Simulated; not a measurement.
**Effective masses and thermopower of Mg₂Si under load (space group I4/mmm)**

Here is the system:

```yaml
crystal:
  lattice:
    - [0.00000, 3.21576, 3.15256]
    - [3.21576, 0.00000, 3.15256]
    - [3.21576, 3.21576, 0.00000]
  atoms:
    - { symbol: Mg, position: [0.25000, 0.25000, 0.25000] }
    - { symbol: Mg, position: [0.75000, 0.75000, 0.75000] }
    - { symbol: Si, position: [0.00000, 0.00000, 0.00000] }
```

Computed with r2SCAN with spin-orbit coupling, rigid bands (plane waves, PAW). Condition of this run: biaxial stress xx = yy = -2 GPa (compression positive) (the target of the relaxation). How the cell was made: cell and atoms relaxed with r2SCAN, then loaded as said.

```
Item                                                                                                                                                               Value
---------------------------------------------------------------------------------------------------------------------------------------  -------------------------------
band gap                                                                                                                                                         0.35 eV
electron conductivity mass (300 K, dilute)                                                                                               0.26 (x), 0.26 (y), 0.51 (z) mₑ
hole conductivity mass (300 K, dilute)                                                                                                   0.42 (x), 0.42 (y), 0.39 (z) mₑ
effective density of states N_c (300 K)                                                                                                                      5.0e18 cm⁻³
effective density of states N_v (300 K)                                                                                                                      1.3e19 cm⁻³
density-of-states mass, electrons                                                                                                                                0.34 mₑ
density-of-states mass, holes                                                                                                                                    0.65 mₑ
Seebeck coefficient, n-type 1e19 cm⁻³, 300 K                                                                                                                   -213 μV/K
Seebeck coefficient, p-type 1e19 cm⁻³, 300 K                                                                                                                    327 μV/K
best p-type power factor at 300 K for τ = 10 fs (best axis; densities from 1e16 to 1e21 cm⁻³ tried, whether or not they can be reached)     19.5 μW/(cm·K²) at 3e20 cm⁻³
```

Rigid bands; masses and Seebeck coefficients take one relaxation time τ for all states and one kind of carrier; polarons and phonon drag are left out.
